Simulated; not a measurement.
ZnTe under load (space group I-4m2), r2SCAN with spin-orbit coupling, rigid bands. Condition of this run: biaxial stress xx = yy = -2 GPa (compression positive) (the target of the relaxation). Band gap 1.27 eV, N_c = 8.83e17 cm⁻³ and N_v = 4.53e18 cm⁻³ at 300 K, conductivity masses along z (a = (0.00, 3.16, 2.94) Å; b = (3.16, 0.00, 2.94) Å; c = (3.16, 3.16, 0.00) Å) of 0.113 mₑ (electrons) and 0.225 mₑ (holes). Take k_BT = 0.02585 eV.

Task: A film of it is 8 nm thick, with its normal along the direction named. Estimate the confinement energies in an infinite well.

Result: ħ²π²/(2m t²) = 0.376 eV·nm²/(m/mₑ × t²) gives 52.0 meV for electrons and 26.1 meV for holes, so the gap would widen to about 1.35 eV. Finite barriers and nonparabolic bands lower this, and with several valleys or bands the heaviest mass along the normal sets the lowest level, not this average.

Task: Find the intrinsic carrier density and the intrinsic Fermi level.

Result: n_i = √(N_c N_v) exp(−E_g/2k_BT) = 2.00e18 × exp(−24.56) = 4.3e7 cm⁻³. The level lies (k_BT/2) ln(N_v/N_c) = 21 meV from mid-gap (positive towards the conduction band). Each 0.1 eV added to the gap lowers n_i by a factor of 6.9.

Task: What built-in voltage has an abrupt junction with N_A = 1e17 and N_D = 1e17 cm⁻³, all dopants ionised?

Result: V_bi = E_g/e − (k_BT/e) ln(N_c N_v/(N_A N_D)) = 1.27 − 0.02585 × 5.99 = 1.12 V, for the computed gap.

Rigid bands with the computed gap; masses take one relaxation time for all states.
